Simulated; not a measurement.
Starting geometry of a relaxation of a model of amorphous Se64, as a machine-learned potential (CHGNet) left it. It is a model cell: composition and starting density were chosen by hand, and all elements were melted together.

```
CELL_PARAMETERS angstrom
     12.37271     0.00000     0.00000
      0.00000    12.37271     0.00000
      0.00000     0.00000    12.37271
ATOMIC_POSITIONS crystal
  Se 0.70545 0.66430 0.34887
  Se 0.09076 0.88197 0.48742
  Se 0.55843 0.20791 0.86348
  Se 0.40159 0.24910 0.68607
  Se 0.80988 0.95155 0.45715
  Se 0.87955 0.57596 0.32574
  Se 0.05478 0.40641 0.20617
  Se 0.18472 0.02130 0.26804
  Se 0.42160 0.07077 0.24633
  Se 0.09186 0.47376 0.71791
  Se 0.98361 0.36414 0.46120
  Se 0.82727 0.47534 0.04386
  Se 0.16683 0.05792 0.44946
  Se 0.79468 0.38870 0.87915
  Se 0.52421 0.49143 0.95500
  Se 0.63214 0.95608 0.71470
  Se 0.23235 0.53422 0.83409
  Se 0.37417 0.26435 0.48595
  Se 0.89721 0.19257 0.48628
  Se 0.04782 0.82526 0.77099
  Se 0.88059 0.76560 0.32051
  Se 0.80205 0.69258 0.70991
  Se 0.51342 0.65078 0.69993
  Se 0.67378 0.04256 0.88364
  Se 0.49790 0.37190 0.27444
  Se 0.60099 0.40848 0.43197
  Se 0.59578 0.27843 0.68685
  Se 0.38415 0.78394 0.74114
  Se 0.34531 0.97586 0.09264
  Se 0.70044 0.55969 0.90153
  Se 0.09030 0.00403 0.70909
  Se 0.63132 0.13732 0.35063
  Se 0.64294 0.94312 0.37646
  Se 0.27898 0.44313 0.12197
  Se 0.90011 0.05106 0.25534
  Se 0.94190 0.62691 0.59037
  Se 0.59117 0.12426 0.16114
  Se 0.77740 0.53049 0.60890
  Se 0.35316 0.16220 0.03463
  Se 0.11218 0.16333 0.06999
  Se 0.92288 0.70628 0.01978
  Se 0.65901 0.66975 0.15234
  Se 0.49821 0.80221 0.57479
  Se 0.20846 0.61915 0.66384
  Se 0.42300 0.65117 0.99051
  Se 0.16774 0.77033 0.35099
  Se 0.35878 0.61073 0.17189
  Se 0.07322 0.63493 0.11502
  Se 0.08042 0.81620 0.05246
  Se 0.85549 0.05327 0.71874
  Se 0.47437 0.03026 0.79602
  Se 0.41234 0.66162 0.46111
  Se 0.34864 0.41876 0.58952
  Se 0.19127 0.92085 0.85397
  Se 0.35147 0.82569 0.38237
  Se 0.22374 0.35779 0.28843
  Se 0.52271 0.79395 0.14396
  Se 0.83176 0.16074 0.11249
  Se 0.21223 0.18728 0.90335
  Se 0.68856 0.38939 0.26005
  Se 0.84710 0.97059 0.08946
  Se 0.95207 0.17059 0.81620
  Se 0.06456 0.34573 0.02181
  Se 0.90853 0.31952 0.63191
```

The numbers are results of PBE-D3(BJ), scalar-relativistic without spin-orbit coupling, PAW (unnamed code default set, large-core Se) (plane waves to 420 eV), not measurements. Sampling: one k-point at (1/4, 1/4, 1/4); Fermi-Dirac width 0.05 eV; no spin polarisation. The cell may change its volume and shape.

Neighbours within Se-Se 2.66 Å count as bonded.

**Question.** What does the relaxation do?

**Answer.** The energy falls by 293 meV/atom in 63 steps, and the largest force component goes from 2.01 to 0.022 eV/Å. Self-consistency was reached. The volume changes by -0.1 %, to 1891.3 Å³ (the energy change holds a step of up to some meV/atom where a fresh plane-wave basis is taken at the new cell). Stress components of up to 0.0 GPa stay. Mean coordination at one set of cut-offs (metal atoms count anions alone where O, N, F or Cl are present): Se 2.00 to 1.97. A later run seeded with moments lost them.

**Question.** How do the atoms move (Å, apart from the cell's own change and a common shift)?

**Answer.** 
```
atom     dx     dy     dz
----  -----  -----  -----
Se41   1.71  -1.33  -0.32
Se47   0.65   1.50  -0.93
Se51  -0.93  -0.52  -1.53
Se44   1.50  -0.84   0.24
Se18   0.24   0.43  -1.66
Se64  -1.38  -0.93  -0.34
Se12   0.19  -1.59  -0.40
Se40  -0.86  -0.01  -1.16
Se13  -1.03  -0.49  -0.71
Se61  -0.35  -0.38   1.21
Se39  -0.48   1.22  -0.05
Se31  -1.17  -0.54  -0.07
Se21  -0.23   0.75   0.90
Se23   0.76  -0.83  -0.39
Se46   0.09  -0.40   1.11
Se58  -0.12  -0.87  -0.78
Se29   0.25   1.01  -0.45
Se62  -0.88   0.48  -0.53
Se2    0.98   0.22   0.49
Se7   -0.64  -0.37   0.84
Se49  -0.09   0.51   0.95
Se35  -0.46   0.94  -0.20
Se22   0.90   0.00  -0.50
Se33  -0.28   0.16   0.97
Se50  -0.11  -0.50   0.88
Se28  -0.91   0.41   0.13
Se48   0.77   0.41   0.49
Se6    0.30  -0.66  -0.65
Se5   -0.24  -0.27   0.90
Se11   0.83  -0.43   0.00
Se25  -0.20   0.83  -0.37
Se36   0.76  -0.46   0.21
Se57   0.71   0.52   0.03
Se45   0.28   0.12  -0.83
Se27  -0.26   0.41   0.72
Se52   0.47  -0.07  -0.72
Se16  -0.70   0.50   0.00
Se54   0.40  -0.55   0.51
Se60   0.68   0.18  -0.46
Se37   0.42   0.21   0.69
Se43   0.36  -0.73  -0.08
Se26   0.42   0.10  -0.69
Se14  -0.19   0.71  -0.32
Se20  -0.03  -0.08   0.79
Se24  -0.73  -0.02   0.19
Se32  -0.11   0.17   0.71
Se55  -0.18  -0.46  -0.46
Se10  -0.54  -0.07   0.36
Se3   -0.12   0.12   0.58
Se38  -0.54   0.28   0.04
Se30   0.11   0.35   0.48
Se63  -0.58   0.16  -0.05
Se42   0.37   0.29   0.35
Se8   -0.06  -0.34  -0.44
Se59  -0.17   0.45  -0.23
Se17  -0.41   0.23   0.08
Se19   0.37  -0.29   0.08
Se1    0.28   0.13   0.26
Se53  -0.26  -0.29  -0.07
Se34   0.14   0.27   0.19
Se15   0.11   0.20   0.25
Se9    0.24   0.00  -0.22
Se56   0.00   0.10   0.00
Se4   -0.08   0.00  -0.01
```
